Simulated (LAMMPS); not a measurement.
Pressure dependence of MoS2 (2H) at 1200 K, from the crystal.

Level of theory: classical MD, pair style rebomos, file MoS.rebomos (LAMMPS).

```json
[
 {"P (GPa)": "0", "state": "crystal; no diffusion seen in 21 ps", "volume": "18.34 ± 0.02 Å³/atom", "coordination number of Mo by S": "6.00 (counted to 3.14 Å)"},
 {"P (GPa)": "2", "state": "crystal; no diffusion seen in 21 ps", "volume": "17.561 ± 0.005 Å³/atom", "coordination number of Mo by S": "6.00 (counted to 3.18 Å)"},
 {"P (GPa)": "5", "state": "crystal; no diffusion seen in 21 ps", "volume": "17.021 ± 0.002 Å³/atom", "coordination number of Mo by S": "6.00 (counted to 3.22 Å)"}
]
```

Caution: a run this short can hold a crystal over, or a liquid under, the potential's own melting point, which these runs don't give.

States go by the mean squared displacement: a species diffuses where it passes 1.5 Å², still rises and gives D over 1e-6 cm²/s; a crystal has left its structure where atoms lie 0.35 Å off their sites on average or a cubic box changes its shape by 3 %, or the axial ratios of another lie 8 % off the starting cell's, which the potential's own relaxation can also do.

Errors shown are sampling errors alone.
